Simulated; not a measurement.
## bcc Mo (0 0 1) on corundum (1 1 0) (film strained to the substrate, started from cuts of the bulks and a machine-learned relaxation; slabs Al48O60 and Mo42, which can lie off the formulas)

A periodic stack without vacuum, bcc Mo (0 0 1) on corundum (1 1 0) (film strained to the substrate, started from cuts of the bulks and a machine-learned relaxation; slabs Al48O60 and Mo42, which can lie off the formulas): substrate slab Al48O60, film Mo42, surface cells [[1, 0], [1, 2]] and [[1, -2], [2, 3]], film strained by -0.6 and +4.9 %, outermost planes Al/Al and Mo/Mo as cut, which need not be the usual terminations and can put a slab off its formula.

The start was prepared with a machine-learned potential, and the result is one local minimum, with the in-plane cell held and forces under 0.04 eV/Å; the film can end far from its bulk form.

Level of theory: PBE (plane waves to 420 eV, PAW). Spin–orbit coupling is left out; the runs are not spin-polarised; PBE gaps are too small against experiment. Its k-point mesh 4×3×1, Fermi–Dirac width 0.05 eV.

The interface area comes out as 72.9 Å². The period is 23.88 Å. The heights between the nearest atoms of the two slabs at the two interfaces is 1.44 and 1.51 Å and the Al–Mo contacts across the interfaces within 1.22 times the sum of covalent radii comes out as 42, mean 2.82 Å. The hole barrier (PBE) is 3.20 eV and the electron barrier (PBE) is 2.65 eV.

```
Al8Mo7O10
1.0
    7.06857    -0.00001     0.09183
   -6.01498    10.30947    -0.06447
    0.36091     0.46054    23.89139
Al O Mo
48 60 42
Direct
  0.79723   0.22586   0.04544
  0.10253   0.65512   0.02013
  0.22753   0.20981   0.04697
  0.78765   0.74189   0.03424
  0.64912   0.40660   0.03407
  0.20514   0.93640   0.04726
  0.33962   0.49627   0.02019
  0.63822   0.92224   0.04562
  0.50145   0.46884   0.13801
  0.99794   0.96588   0.14332
  0.00327   0.46406   0.13319
  0.50293   0.97092   0.14640
  0.40730   0.67584   0.13348
  0.90419   0.16730   0.14621
  0.90820   0.67061   0.13853
  0.41029   0.17250   0.14289
  0.23578   0.70964   0.23934
  0.73792   0.21608   0.24292
  0.73350   0.71039   0.23939
  0.23788   0.21434   0.24238
  0.14359   0.91481   0.24326
  0.64707   0.41958   0.23903
  0.64209   0.91304   0.24320
  0.14695   0.42041   0.23861
  0.97076   0.95651   0.34275
  0.47056   0.45766   0.34156
  0.47323   0.95687   0.34297
  0.97505   0.45958   0.34049
  0.88456   0.16123   0.34106
  0.38157   0.66332   0.34298
  0.37817   0.16087   0.34072
  0.88036   0.66184   0.34211
  0.71244   0.20780   0.43736
  0.21130   0.70415   0.44539
  0.21560   0.19881   0.44309
  0.71135   0.70263   0.44491
  0.62338   0.40980   0.44139
  0.11516   0.90620   0.44069
  0.10874   0.40577   0.44180
  0.61950   0.91088   0.44658
  0.42121   0.43310   0.54268
  0.96981   0.96064   0.54178
  0.01859   0.42020   0.57217
  0.37635   0.97356   0.54306
  0.36666   0.65293   0.54405
  0.85345   0.15117   0.53716
  0.85260   0.64042   0.54764
  0.53428   0.24171   0.55220
  0.02400   0.23238   0.07876
  0.55879   0.75353   0.06572
  0.71322   0.57265   0.07308
  0.21234   0.07181   0.08361
  0.11989   0.64197   0.10178
  0.63415   0.15075   0.11469
  0.29930   0.50109   0.10170
  0.78183   0.99028   0.11485
  0.45431   0.31839   0.09983
  0.96536   0.82414   0.10016
  0.87042   0.39265   0.06547
  0.40189   0.91226   0.07889
  0.77647   0.49069   0.16764
  0.27478   0.99136   0.17480
  0.44543   0.81480   0.17971
  0.95299   0.32067   0.17914
  0.86535   0.88981   0.21194
  0.37063   0.39537   0.20850
  0.01954   0.73739   0.20923
  0.52368   0.24219   0.21139
  0.19708   0.56725   0.19708
  0.69550   0.06626   0.20608
  0.62494   0.64617   0.16783
  0.12460   0.14383   0.17438
  0.51192   0.73467   0.27224
  0.01373   0.23829   0.27165
  0.18452   0.06260   0.28081
  0.68433   0.56319   0.27929
  0.60436   0.13750   0.31146
  0.10515   0.63877   0.31056
  0.75642   0.98291   0.31208
  0.25863   0.48701   0.30997
  0.93233   0.81095   0.30350
  0.43093   0.31250   0.30228
  0.35969   0.88761   0.27289
  0.86159   0.39295   0.27085
  0.24702   0.97906   0.37204
  0.75145   0.48402   0.37165
  0.92519   0.30839   0.37754
  0.42021   0.80831   0.38351
  0.34532   0.38637   0.41173
  0.83753   0.88055   0.41322
  0.48925   0.22751   0.40933
  0.99284   0.72884   0.41433
  0.66964   0.05670   0.40380
  0.16919   0.55928   0.40413
  0.09562   0.13303   0.37246
  0.59761   0.63564   0.37399
  0.99322   0.22642   0.46978
  0.49147   0.73024   0.47571
  0.66398   0.55246   0.48637
  0.15105   0.04554   0.47974
  0.10657   0.64928   0.51962
  0.59331   0.13566   0.50874
  0.22599   0.47369   0.50995
  0.74264   0.97850   0.51673
  0.41206   0.30234   0.50176
  0.89893   0.79772   0.51001
  0.82629   0.37389   0.46812
  0.33456   0.88817   0.47515
  0.33222   0.30245   0.69499
  0.04944   0.44994   0.69576
  0.76723   0.59298   0.69552
  0.48157   0.73668   0.69481
  0.19861   0.87426   0.69187
  0.90896   0.01651   0.69486
  0.62070   0.15840   0.69280
  0.42188   0.53317   0.63704
  0.12593   0.66054   0.63390
  0.84565   0.80073   0.63560
  0.58360   0.94640   0.63236
  0.25515   0.07413   0.63291
  0.98239   0.23051   0.63752
  0.69331   0.38598   0.63730
  0.31791   0.29698   0.82487
  0.03168   0.44042   0.82620
  0.74758   0.58455   0.82529
  0.46184   0.72791   0.82594
  0.17917   0.87168   0.82348
  0.89098   0.01340   0.82552
  0.60376   0.15464   0.82450
  0.39772   0.51518   0.76327
  0.11421   0.65859   0.76250
  0.82861   0.80138   0.76211
  0.54328   0.94518   0.76180
  0.25580   0.08688   0.76146
  0.97092   0.23060   0.76329
  0.68245   0.37132   0.76259
  0.31577   0.30626   0.94944
  0.00290   0.43814   0.95680
  0.73010   0.57864   0.95135
  0.45617   0.71899   0.95635
  0.14530   0.85162   0.94919
  0.87785   0.00655   0.95131
  0.58367   0.15161   0.95121
  0.37882   0.51333   0.89267
  0.09746   0.64912   0.89239
  0.81047   0.79571   0.89238
  0.52704   0.93752   0.89394
  0.23827   0.08056   0.89221
  0.94812   0.22384   0.89471
  0.66600   0.36623   0.89279
```
